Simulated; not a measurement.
The parent structure is MoS2 in the 3R-MoS2 type structure (space group R3m, No. 160; layered, stacked along the Cartesian z axis).

```
MoS2
1.0
    1.57661     0.91026     5.99789
   -1.57661     0.91026     5.99789
    0.00000    -1.82051     5.99789
Mo S
1 2
Cartesian
  0.00000   0.00000   0.00032
  0.00000   0.00000  13.55880
  0.00000   0.00000  10.43186
```

Cartesian axes are those of the cell as printed.

(Cell as relaxed with PBE-D3(BJ).)

Levels (PAW, earlier PAW set): PBE-D3(BJ) (420 eV, no spin-orbit coupling); r2SCAN+rVV10 (500 eV, no spin-orbit coupling).

Each level relaxes its own structure.

```tsv
base	PBE-D3(BJ)	r2SCAN+rVV10
volume per atom	17.22 Å³	18.03 Å³
lattice parameter a	3.153 Å	3.175 Å
band gap	0.77 eV	1.02 eV
```

Perturbation: uniaxial stress, 3 GPa compression along x; all other stress components relax to zero.

```csv
quantity,PBE-D3(BJ),r2SCAN+rVV10
hole mass,"0.69 mₑ along x, 0.58 mₑ along y, 0.98 mₑ along z (at T)",…
"strain response (xx, yy, zz)","(−1.32, +0.31, +0.26) %",…
shortest interatomic distance,2.392 Å,…
```

Task: Predict the r2SCAN+rVV10 column.

Result: 
- hole mass, r2SCAN+rVV10: 0.68 mₑ along y, 0.81 mₑ across (at T)
- strain response (xx, yy, zz), r2SCAN+rVV10: (−1.33, +0.34, +0.29) %
- shortest interatomic distance, r2SCAN+rVV10: 2.396 Å

PBE-D3(BJ)'s shortest interatomic distance lies 0.004 Å below r2SCAN+rVV10's (0.2 %). Neither level is exact; r2SCAN+rVV10 is the comparison here, not a measurement.

Masses are band curvatures over ±0.01 Å⁻¹ around the edge. Gaps are read on the SCF mesh and a high-symmetry path. Beyond what the load breaks, stability against distortions was not tested.
